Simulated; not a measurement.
Si (diamond structure), {100} plane, cut in the gap of 1.37 Å, slip along 1/2<110>. One fault in a tilted cell, atoms relaxed along the normal alone, height held. The relaxation kept the symmetry of its start, so a lower minimum of less symmetry isn't excluded. Γ-centred 7×7×2 mesh, Fermi-Dirac smearing of 0.05 eV. On the geometry relaxed with PBE (plane waves, PAW), PBE's highest fault energy of the shifts 1/6, 1/3, 1/2 and 2/3 is 2.47 J/m². No spin-orbit coupling.

Problem. What does r2SCAN give on the same geometry, and which way does PBE differ? What does the single point cost against one with a GGA (PBEsol)?

Solution. 3.03 J/m²: PBE lies below it by 18 %. The others differ from it by -19 % (LDA), -23 % (PBEsol). A single point costs under twice PBEsol's. r2SCAN is a yardstick, not the exact value, and runs at PBE's lattice, where the bulk stands at -3.3 GPa in LDA, -1.8 GPa in PBEsol, -1.3 GPa in r2SCAN.
